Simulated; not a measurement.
Consider the strain energy of Si, cell A over cell B. The value is E(A) − E(B), in meV per atom.

A: Si (diamond, strained to Imma symmetry; not the high-pressure Imma phase), 4 atoms in the cell, lattice held at the given values, k-point mesh 5×7×8 on the run's own vectors.
```yaml
crystal:
  lattice:
    - [5.65000, 0.00000, 0.00000]
    - [0.00000, 3.99515, 0.00000]
    - [0.00000, 0.00000, 3.69144]
  atoms:
    - { symbol: Si, position: [0.00458, 0.00000, 0.00000] }
    - { symbol: Si, position: [0.24542, 0.50000, 0.00000] }
    - { symbol: Si, position: [0.50458, 0.50000, 0.50000] }
    - { symbol: Si, position: [0.74542, 0.00000, 0.50000] }
```

B: Si (diamond, Fd-3m), 2 atoms in the cell, k-point mesh 10×10×10 on the run's own vectors.
```
CELL_PARAMETERS angstrom
      0.00000     2.73485     2.73485
      2.73485     0.00000     2.73485
      2.73485     2.73485     0.00000
ATOMIC_POSITIONS crystal
  Si 0.75000 0.75000 0.75000
  Si 0.50000 0.50000 0.50000
```

All numbers come from an electronic-structure code, plane waves with PAW, its PAW set soft_1, cutoff 420 eV, 500 eV for r2SCAN. The structures are at rest with PBE, within the held lattices; other levels are single points on them. HSE06 runs on coarser k-point meshes, mended by the PBE difference between the two meshes. Neutral cells; Fermi-Dirac smearing of at most 0.05 eV in the solids, energies taken to zero width. The lattices are those relaxed with PBE or held as stated, so at other levels the solids can be strained, which adds to the spread. A dispersion term (D3(BJ), or D4 for r2SCAN) was computed beside these levels and is taken off wherever the name lacks it. No zero-point or thermal terms. The state moves with the level: A is free of partly filled levels with HSE06 but metallic or partly filled with PBE. No phonons were computed, so the higher form may be unstable once its symmetry is let go.

What is the computed value (PBE)?

40 meV/atom for A less B, so Si (diamond, Fd-3m) (B) lies lower.

How does the value move with the functional?


```
Functional  value (meV/atom)  less PBE
----------  ----------------  --------
r2SCAN                    47         7
HSE06                     46         6
```

The levels shown span 7 meV/atom, from PBE (40) to r2SCAN (47).
